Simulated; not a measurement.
A computed series for Mg2Si: element substitutions

Take Mg2Si (space group P4/nmm, No. 129; a cell from a computed database, its experimental status unchecked; not the ordinary cubic antifluorite phase, which is a semiconductor) as the base.

Space group P4/nmm, origin choice 1 (No. 129); a = 4.141 Å, b = 4.141 Å, c = 6.907 Å, α = 90.00°, β = 90.00°, γ = 90.00°

```tsv
atom	site	symmetry	x	y	z
Mg	2a	-4m2	0.0000	0.0000	0.0000
Mg	2c	4mm	0.5000	0.0000	0.3582
Si	2c	4mm	0.0000	0.5000	0.2551
```

Each row replaces one element on all its sites; cell and atoms are relaxed.

Computed with PBEsol, scalar-relativistic without spin-orbit coupling.

| change | band gap | lattice parameter a | c/a ratio |
|---|---|---|---|
| base | zero | 4.141 Å | 1.668 |
| Si → S | zero | 3.833 Å | 2.041 |
| Si → C | 0.17 eV | 3.764 Å | (withheld) |
| Si → Te | zero | (withheld) | 2.033 |

Problem. What belongs in the blanks?

Solution. 
- Si → C, c/a ratio: 1.504
- Si → Te, lattice parameter a: 4.175 Å

Stability against distortions was not tested. As relaxed here, Mg2S, Mg2C and Mg2Te are hypothetical phases, not in the database extracts checked. The final runs are not spin-polarised. Mg2S and Mg2Te changed shape or symmetry markedly on relaxing and may have left the parent's structure type. A zero or small gap of Mg2Si and Mg2C in this structure can be the functional's error rather than a property of the material.
